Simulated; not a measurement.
Step 3 of the relaxation of Al on the Si site + N on the C site in 2H silicon carbide, charge 0: positions (Å) and forces (eV/Å). Method: PBE, PAW (plane waves to 420 eV). 2×2×2 shifted k-points, no spin polarisation. The relaxation began from host sites, with small random moves.

```
96
Lattice="9.2765 0.0000 0.0000 0.0000 10.7116 0.0000 0.0000 0.0000 10.1479" Properties=species:S:1:pos:R:3:forces:R:3 pbc="T T T"
Al     0.0012     1.7856    -0.0330   -0.0144   -0.0479    0.1393
Si    -0.0010     3.5745     2.5570    0.0239   -0.0220   -0.0267
Si     1.5534     0.8880     2.5560   -0.0215   -0.0019   -0.0024
Si     1.5400     4.4708    -0.0177    0.0133   -0.0114    0.0039
N     -0.0004     1.7846     2.0208    0.0092   -0.0075   -0.3143
C      0.0000     3.5617     4.4451    0.0080    0.0373    0.0201
C      1.5409     0.8929     4.4450    0.0346   -0.0131    0.0093
C      1.5376     4.4401     1.9016    0.0021    0.0009    0.0027
Si     0.0004     1.7830     5.0972    0.0044   -0.0038   -0.0171
Si     0.0009     3.5785     7.6222   -0.0038    0.0214   -0.0097
Si     1.5547     0.8845     7.6233    0.0316   -0.0037    0.0055
Si     1.5516     4.4615     5.0758   -0.0202    0.0003    0.0004
C      0.0016     1.7827     6.9946   -0.0122    0.0143    0.0158
C      0.0009     3.6506     9.4989    0.0041    0.0185    0.0645
C      1.6141     0.8489     9.5006   -0.0279    0.0055    0.0574
C      1.5484     4.4621     6.9746    0.0134    0.0037   -0.0009
Si     0.0005     7.1419    -0.0106    0.0063   -0.0079    0.0256
Si     0.0017     8.9193     2.5353   -0.0186    0.0099   -0.0138
Si     1.5434     6.2407     2.5343   -0.0259    0.0012   -0.0082
Si     1.5582     9.8178    -0.0177   -0.0152    0.0084    0.0119
C      0.0010     7.1360     1.9006    0.0016    0.0124    0.0147
C      0.0015     8.9217     4.4404   -0.0024   -0.0174   -0.0069
C      1.5465     6.2437     4.4396    0.0054    0.0107    0.0021
C      1.5333     9.8347     1.9018    0.0127   -0.0080    0.0020
Si     0.0014     7.1360     5.0754   -0.0025    0.0034   -0.0169
Si     0.0011     8.9229     7.6088   -0.0046    0.0199    0.0132
Si     1.5493     6.2463     7.6117   -0.0007   -0.0019   -0.0058
Si     1.5457     9.8115     5.0770    0.0080    0.0193   -0.0133
C      0.0014     7.1368     6.9800   -0.0035   -0.0010   -0.0067
C      0.0012     8.9242     9.5146   -0.0006    0.0264    0.0076
C      1.5572     6.2601     9.5180   -0.0133   -0.0122   -0.0164
C      1.5467     9.8139     6.9758    0.0096   -0.0092   -0.0063
Si     3.0903     1.7739    -0.0173    0.0127   -0.0121    0.0032
Si     3.0957     3.5717     2.5353    0.0031   -0.0089   -0.0194
Si     4.6382     0.8880     2.5363    0.0081   -0.0145   -0.0198
Si     4.6388     4.4546    -0.0108    0.0101    0.0107    0.0243
C      3.0764     1.7873     1.9032   -0.0051    0.0054   -0.0107
C      3.0938     3.5682     4.4389    0.0068    0.0184    0.0042
C      4.6388     0.8898     4.4401    0.0012    0.0107   -0.0050
C      4.6390     4.4635     1.9005   -0.0075   -0.0030    0.0085
Si     3.0959     1.7865     5.0757   -0.0111   -0.0222   -0.0036
Si     3.0923     3.5677     7.6079   -0.0087   -0.0051    0.0051
Si     4.6392     0.8940     7.6127   -0.0037   -0.0029    0.0190
Si     4.6389     4.4629     5.0729   -0.0017   -0.0067   -0.0014
C      3.0929     1.7840     6.9739    0.0192    0.0054    0.0004
C      3.0915     3.5673     9.5140   -0.0387    0.0052    0.0099
C      4.6393     0.8975     9.5205   -0.0081    0.0011   -0.0062
C      4.6391     4.4611     6.9766   -0.0021    0.0009    0.0042
Si     3.0995     7.1384    -0.0071    0.0101    0.0068    0.0127
Si     3.0899     8.9276     2.5348   -0.0023    0.0330   -0.0084
Si     4.6386     6.2506     2.5345    0.0140   -0.0067   -0.0111
Si     4.6390     9.8210    -0.0099    0.0085    0.0006    0.0161
C      3.0878     7.1387     1.9032   -0.0013   -0.0053    0.0048
C      3.0925     8.9253     4.4400   -0.0022   -0.0154    0.0078
C      4.6391     6.2469     4.4393   -0.0007    0.0026    0.0168
C      4.6386     9.8174     1.9025    0.0044   -0.0049    0.0043
Si     3.0931     7.1386     5.0727   -0.0011   -0.0009   -0.0186
Si     3.0937     8.9223     7.6109    0.0024    0.0153    0.0166
Si     4.6395     6.2452     7.6087    0.0020   -0.0057    0.0063
Si     4.6391     9.8161     5.0753    0.0028    0.0186   -0.0082
C      3.0941     7.1385     6.9770    0.0019    0.0024   -0.0060
C      3.1026     8.9128     9.5179   -0.0065   -0.0175   -0.0086
C      4.6394     6.2376     9.5156   -0.0023   -0.0012   -0.0147
C      4.6389     9.8185     6.9800    0.0029   -0.0073    0.0050
Si     6.1878     1.7736    -0.0168   -0.0037   -0.0057   -0.0100
Si     6.1818     3.5715     2.5356   -0.0129   -0.0064   -0.0193
Si     7.7235     0.8875     2.5566    0.0206   -0.0006   -0.0211
Si     7.7382     4.4697    -0.0177   -0.0123    0.0066    0.0067
C      6.2007     1.7874     1.9031    0.0033   -0.0059   -0.0001
C      6.1840     3.5687     4.4390   -0.0048    0.0120    0.0032
C      7.7361     0.8936     4.4447   -0.0242   -0.0249    0.0233
C      7.7388     4.4403     1.9019    0.0062    0.0059   -0.0062
Si     6.1817     1.7869     5.0760    0.0036   -0.0202   -0.0055
Si     6.1856     3.5679     7.6082    0.0116   -0.0074    0.0106
Si     7.7239     0.8852     7.6223   -0.0300   -0.0092    0.0155
Si     7.7263     4.4622     5.0760    0.0136   -0.0023    0.0003
C      6.1851     1.7842     6.9742   -0.0131    0.0065   -0.0102
C      6.1872     3.5675     9.5147    0.0178   -0.0049   -0.0020
C      7.6638     0.8492     9.4992    0.0405    0.0066    0.0796
C      7.7293     4.4622     6.9746   -0.0035    0.0059    0.0013
Si     6.1793     7.1383    -0.0070   -0.0114    0.0109    0.0168
Si     6.1878     8.9283     2.5353    0.0092    0.0203   -0.0143
Si     7.7353     6.2409     2.5346    0.0078    0.0094   -0.0105
Si     7.7210     9.8181    -0.0179    0.0029    0.0138    0.0101
C      6.1903     7.1392     1.9037   -0.0005   -0.0103    0.0020
C      6.1863     8.9259     4.4408   -0.0035   -0.0197   -0.0063
C      7.7321     6.2446     4.4399   -0.0050   -0.0018    0.0007
C      7.7450     9.8343     1.9018   -0.0060   -0.0018    0.0092
Si     6.1852     7.1387     5.0724    0.0022    0.0101   -0.0169
Si     6.1849     8.9232     7.6108   -0.0027    0.0139    0.0157
Si     7.7294     6.2469     7.6111   -0.0028   -0.0086   -0.0012
Si     7.7334     9.8119     5.0763   -0.0158    0.0152   -0.0019
C      6.1846     7.1399     6.9766   -0.0046   -0.0172    0.0007
C      6.1763     8.9131     9.5179    0.0019   -0.0217   -0.0062
C      7.7212     6.2590     9.5176    0.0117    0.0014   -0.0118
C      7.7320     9.8145     6.9754   -0.0034   -0.0122   -0.0094
```

The cell's energy here lies 0.005 eV above the relaxed end, reached after 5 steps.
